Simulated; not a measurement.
In a free linear chain of W atoms, the lowest empty band has its minimum at the zone edge and lies 0.020 eV higher 0.0407 Å⁻¹ away along the axis.

Level of theory: PBE (plane waves to 420 eV, PAW). Mesh 1×1×68. Collinear spin, started with parallel moments, which vanish. It repeats along c; a and b span vacuum. A hypothetical model, with two atoms per 4.83 Å period: the atoms have paired up, so short and long bonds alternate. Only distortions within the start's symmetry and period were free. Values not marked SOC lack spin–orbit coupling.

Task: Estimate the electron mass along the axis.

Result: For a parabola ΔE = ħ²Δk²/2m, and ħ²/2mₑ = 3.810 eV Å². So m/mₑ = 3.810 × 0.0407²/0.020 = 0.32. The curvature over a step a third as long gives 0.31; the band is close to a parabola here.
